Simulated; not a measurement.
Density of states of a (101) slab of BaTiO3 (cut from a parent of space group no. 99; 15 atoms in the cell).

```
CELL_PARAMETERS angstrom
      3.99038     0.00000     0.00000
      0.00000     5.72319     0.00000
      0.00000     0.00000    17.29730
ATOMIC_POSITIONS crystal
  Ba 0.48689 0.10253 0.36975
  Ba 0.51557 0.59637 0.54613
  Ba 0.49114 0.12599 0.70629
  Ti 0.99524 0.61858 0.37848
  Ti 0.99703 0.10842 0.54891
  Ti 0.00466 0.63588 0.70972
  O  0.51673 0.58824 0.37506
  O  0.01539 0.83634 0.29299
  O  0.00475 0.32309 0.28910
  O  0.49561 0.09556 0.54724
  O  0.99216 0.33270 0.46075
  O  0.01057 0.82755 0.45276
  O  0.49536 0.60950 0.70423
  O  0.98351 0.84729 0.62371
  O  0.99541 0.35578 0.61271
```

Computed with PBEsol, PAW files made with PBE (plane waves).

SCF settings: basis.ecutwfc = 420 eV; kpoints.mp_grid.grid = 4 3 1; hamiltonian.xc = pbesol; hamiltonian.pseudopotentials = {kind: paw} (the program's default PAW files); scf.occupations.method = cold; scf.occupations.width = 0.136 eV. Keys of the DOS step: output.dos.nscf_kmesh.grid = 6 5 1; output.dos.method = {smearing: {sigma: 0.3}} eV.

The starting cell comes from a database of computed structures (which also holds hypothetical and non-ambient phases and stackings), without a prior relaxation at this level. The slab is cut from that crystal, and its faces are unrelaxed. Its atoms were displaced at random. Spin polarisation is off, so a magnetic state, if there is one, cannot be reached. The two faces of this cut differ, and no dipole correction was used.

Total DOS (both spins), as means of the tabulated values in each energy bin; the zero is the program's Fermi level or highest filled level, and the curve is cut to this window:

(E (eV), states/eV/cell): (-7.75, 0.00); (-7.25, 0.04); (-6.75, 0.70); (-6.25, 2.11); (-5.75, 5.92); (-5.25, 8.24); (-4.75, 8.74); (-4.25, 9.58); (-3.75, 8.41); (-3.25, 9.88); (-2.75, 10.5); (-2.25, 7.10); (-1.75, 6.57); (-1.25, 8.12); (-0.75, 7.60); (-0.25, 14.2); (0.25, 12.2); (0.75, 4.88)

Around zero the curve holds about 16 states/eV/cell.

Keys are those of the program.
